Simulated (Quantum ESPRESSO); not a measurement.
A self-consistent single point of Sr3GeO (Pnma, 20 atoms in the cell) with Quantum ESPRESSO.

Computed with PBEsol, PseudoDojo fully relativistic norm-conserving (PBESOL) pseudopotentials (plane waves; Quantum ESPRESSO). Spin–orbit coupling is off: the input sets neither `noncolin` nor `lspinorb`, so these files act as scalar-relativistic ones, and the comparison below says nothing about the coupling's effect.

```yaml
crystal:
  lattice:
    - [7.12071, 0.00000, 0.00000]
    - [0.00000, 10.06173, 0.00000]
    - [0.00000, 0.00000, 7.09413]
  atoms:
    - { symbol: Sr, position: [0.78065, 0.96927, 0.21856] }
    - { symbol: Sr, position: [0.21935, 0.03073, 0.78144] }
    - { symbol: Sr, position: [0.71935, 0.03073, 0.71856] }
    - { symbol: Sr, position: [0.28065, 0.96927, 0.28144] }
    - { symbol: Sr, position: [0.28065, 0.53073, 0.28144] }
    - { symbol: Sr, position: [0.71935, 0.46927, 0.71856] }
    - { symbol: Sr, position: [0.21935, 0.46927, 0.78144] }
    - { symbol: Sr, position: [0.78065, 0.53073, 0.21856] }
    - { symbol: Sr, position: [0.48996, 0.75000, 0.94086] }
    - { symbol: Sr, position: [0.51004, 0.25000, 0.05914] }
    - { symbol: Sr, position: [0.01004, 0.25000, 0.44086] }
    - { symbol: Sr, position: [0.98996, 0.75000, 0.55914] }
    - { symbol: Ge, position: [0.02470, 0.75000, 0.00544] }
    - { symbol: Ge, position: [0.97530, 0.25000, 0.99456] }
    - { symbol: Ge, position: [0.47530, 0.25000, 0.50544] }
    - { symbol: Ge, position: [0.52470, 0.75000, 0.49456] }
    - { symbol: O, position: [0.00000, 0.50000, 0.50000] }
    - { symbol: O, position: [0.50000, 0.50000, 0.00000] }
    - { symbol: O, position: [0.50000, 0.00000, 0.00000] }
    - { symbol: O, position: [0.00000, 0.00000, 0.50000] }
```

Reference input (self-consistent single point, DFT, PBEsol, plane waves, GBRV 1.5 ultrasoft (PBESOL) pseudopotentials): ecutwfc = 50 Ry; ecutrho = 250 Ry; occupations = smearing; smearing = gaussian; degauss = 0.0036749 Ry; potentials = {Sr: sr_pbesol_v1.uspp.F.UPF, Ge: ge_pbesol_v1.4.uspp.F.UPF, O: o_pbesol_v1.2.uspp.F.UPF}; K_POINTS = automatic 2 2 2 0 0 0; conv_thr = 1e-11 Ry; mixing_beta = 0.3. This run's input differs from it in these lines:

```diff
@@ -12,4 +12,3 @@
  ntyp = 3,
- ecutwfc = 50,
- ecutrho = 250,
+ ecutwfc = 85,
  occupations = 'smearing',
@@ -23,5 +22,5 @@
 ATOMIC_SPECIES
-Sr    87.6200  sr_pbesol_v1.uspp.F.UPF
-Ge    72.6300  ge_pbesol_v1.4.uspp.F.UPF
-O     15.9990  o_pbesol_v1.2.uspp.F.UPF
+Sr    87.6200  Sr.upf
+Ge    72.6300  Ge.upf
+O     15.9990  O.upf
 ATOMIC_POSITIONS {crystal}
```

Output, abridged:

```
     Self-consistent Calculation

     iteration #  1     ecut=    85.00 Ry     beta= 0.30

     total energy              =   -1667.12391413 Ry
     estimated scf accuracy    <       3.14805841 Ry

     iteration #  2     ecut=    85.00 Ry     beta= 0.30

     total energy              =   -1667.73974941 Ry
     estimated scf accuracy    <       0.15337188 Ry

     iteration #  3     ecut=    85.00 Ry     beta= 0.30

     total energy              =   -1667.75480080 Ry
     estimated scf accuracy    <       0.06406551 Ry

   [... 12 blocks of this kind left out ...]

     iteration # 16     ecut=    85.00 Ry     beta= 0.30

     total energy              =   -1667.75992888 Ry
     estimated scf accuracy    <          1.1E-11 Ry

     iteration # 17     ecut=    85.00 Ry     beta= 0.30
     End of self-consistent calculation

     the Fermi energy is     9.1979 ev

!    total energy              =   -1667.75992888 Ry
     estimated scf accuracy    <          5.3E-12 Ry
     smearing contrib. (-TS)   =      -0.00000005 Ry
     internal energy E=F+TS    =   -1667.75992883 Ry

     convergence has been achieved in  17 iterations

     Forces acting on atoms (cartesian axes, Ry/au):

     atom    1 type  1   force =     0.00045113   -0.00032132   -0.00016111
     atom    2 type  1   force =    -0.00045113    0.00032132    0.00016111
     atom    3 type  1   force =    -0.00045113    0.00032132   -0.00016111
     atom    4 type  1   force =     0.00045113   -0.00032132    0.00016111
     atom    5 type  1   force =     0.00045113    0.00032132    0.00016111
   [... lines left out ...]

     Total force =     0.009163     Total SCF correction =     0.000002

          total   stress  (Ry/bohr**3)                   (kbar)     P=       -5.88
  -0.00004291   0.00000000   0.00000000           -6.31        0.00        0.00
   0.00000000  -0.00004009   0.00000000            0.00       -5.90        0.00
   0.00000000   0.00000000  -0.00003695            0.00        0.00       -5.44

   JOB DONE.
```

The run converged in 17 iterations. Against the reference run the pressure hardly changes (-0.57 to -0.59 GPa), the largest force hardly changes (0.093 to 0.090 eV/Å) and the gap on the mesh hardly changes (0.305 to 0.306 eV).

The starting cell comes from a database of computed structures (which also holds hypothetical and non-ambient phases and stackings), without a prior relaxation at this level. Its lattice was rescaled by a random factor within 2.5 % of one.

Cost on one core of a shared machine: roughly 20 min.
